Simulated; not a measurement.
# Effect of non-magnetic on Fe2As

Start from Fe$_{2}$As (space group P4/nmm, No. 129; a = 3.5700 Å, c = 5.7653 Å; ferromagnetic).

The change: the non-magnetic state is imposed and the cell is relaxed again.

Method: DFT with PBEsol, PAW potentials and a 420 eV plane-wave cutoff, spin-orbit coupling left out. Γ-centred 13×13×8 mesh, Fermi–Dirac width 0.05 eV.

```tsv
quantity	base	changed	shift
volume per atom	12.25 Å³	11.74 Å³	-0.51 Å³
c/a ratio	1.615	1.607	-0.008
space group (of the atoms, moments ignored)	P4/nmm (No. 129)	P4/nmm (No. 129)	–
shortest interatomic distance	2.354 Å	2.270 Å	-0.084 Å
energy relative to the base (σ→0) (to 0.01 eV only: unlike meshes or grids)	0.00 eV/atom	+0.09 eV/atom	+0.09 eV/atom
band gap	zero	zero	–
```

Other magnetic orders, which the real material may have, were not ruled out. No phonon test of stability was made. Spin-polarised in the final run: base; the other runs are not.
